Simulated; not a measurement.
## Quick settings and what they miss: a (110) slab of GaN (cut from a parent of space group no. 186; 20 atoms in the cell)

Self-consistent single point.

```
GaN
1.0
    5.11447     0.00000     0.00000
    0.00000     5.44054     0.00000
    0.00000     0.00000    22.37780
Ga N
10 10
Direct
  0.50092   0.58333   0.35750
  0.00092   0.25000   0.35750
  0.50092   0.08333   0.42875
  0.00092   0.75000   0.42875
  0.50092   0.58333   0.50000
  0.00092   0.25000   0.50000
  0.50092   0.08333   0.57125
  0.00092   0.75000   0.57125
  0.50092   0.58333   0.64250
  0.00092   0.25000   0.64250
  0.12408   0.58333   0.35750
  0.62408   0.25000   0.35750
  0.12408   0.08333   0.42875
  0.62408   0.75000   0.42875
  0.12408   0.58333   0.50000
  0.62408   0.25000   0.50000
  0.12408   0.08333   0.57125
  0.62408   0.75000   0.57125
  0.12408   0.58333   0.64250
  0.62408   0.25000   0.64250
```

Method of the run: PBE, PAW files (plane waves).

Base settings: basis.ecutwfc = 420 eV; kpoints.mp_grid.grid = 3 3 1; hamiltonian.xc = pbe; hamiltonian.pseudopotentials = {kind: paw} (the program's default PAW files); scf.occupations.method = methfessel_paxton; scf.occupations.width = 0.05 eV.

Tight run (finer mesh or higher cutoff; not a proven limit): basis.ecutwfc: 420 eV → 590 eV; kpoints.mp_grid.grid: 3 3 1 → 5 5 1; scf.convergence.dr2_threshold: default (1e-07 eV) → 1e-09 eV. It gave top of the valence band (on the code's own zero) 0.28 eV; gap on the k-point mesh 0.90 eV; pressure averaged over the cell with its vacuum 1.55 GPa; largest force (vector length) 1.863 eV/Å.

Quick runs, as changes from the base:
- A: the base itself
- B: basis.ecutwfc: 420 eV → 210 eV; kpoints.mp_grid.grid: 3 3 1 → 4 4 1
- C: basis.ecutwfc: 420 eV → 250 eV; hamiltonian.xc: pbe → lda; scf.occupations.width: 0.05 eV → 0.5 eV [LDA (PW92)]
- D: basis.ecutwfc: 420 eV → 335 eV; kpoints.mp_grid.grid: 3 3 1 → 2 2 1

Energies are extrapolated to zero smearing width, which holds to low order in the width alone.

Dashes: energy of C, another energy zero; gap of C, left out as unsure on this mesh or at this smearing.

Gaps are read on each run's own mesh, which may miss the band edges.

† marks runs with another functional, U, potentials or spin treatment: their distance from the tight run is not a convergence error alone.

The count of work is k-points × plane waves × bands × iterations; it is no time. 

The starting cell comes from a database of computed structures (which also holds hypothetical and non-ambient phases and stackings), without a prior relaxation at this level. The slab is cut from that crystal, and its faces are unrelaxed. Its lattice was rescaled in the plane by a random factor within 2.5 % of one. Spin polarisation is off, though cut faces can carry moments; a gap of a slab can lie between surface states. In the base run, forces exceed 1 eV/Å.

```
run  energy less tight (meV/atom)  largest miss in a force vector (eV/Å)  gap on the mesh less tight (eV)  count of work / tight
---  ----------------------------  -------------------------------------  -------------------------------  ---------------------
A                             4.4                                  0.020                           -0.004                   0.21
B                          3355.7                                  0.475                           -0.227                   0.16
C†                              –                                  0.397                                –                  0.086
D                            48.3                                  0.084                           -0.021                   0.14
```

Among the runs at the tight run's level, the energy misses run from 4.4 to 3355.7 meV/atom.

Left out of this page: 2 runs of the series outside the window shown, repeating another row's setting, or not comparable.

Keys are those of the program.
